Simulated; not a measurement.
FeB (Cmcm, No. 63; start mp-1007881; another space group than a measured phase of this formula)

Method: PBE-D4 (plane waves, PAW).

Run with plane-wave cutoff 500 eV, spin-polarised start, scalar-relativistic PAW data made under PBE.

Cell (relaxed at this level):

```
CELL_PARAMETERS angstrom
      1.42462    -3.70708     0.00000
      1.42462     3.70708     0.00000
      0.00000     0.00000     2.93585
ATOMIC_POSITIONS crystal
  Fe 0.85835 0.14165 0.75000
  Fe 0.14165 0.85835 0.25000
  B  0.57086 0.42914 0.75000
  B  0.42914 0.57086 0.25000
```

For FeB (Cmcm, No. 63; start mp-1007881; another space group than a measured phase of this formula), the magnetic moment (largest site, within a sphere) is 1.23 μB.

Note: the magnetic order was assumed, not searched for or taken from measurement; the relaxation could not lower the start's symmetry, so the cell can be a saddle point above a distorted one.

Moments are spin moments.

Cost on a shared machine: around 12 core-minutes (rough).

A start named mp-… is a Materials Project structure, which can be a computed phase never made.

The program is a code for electronic structure.
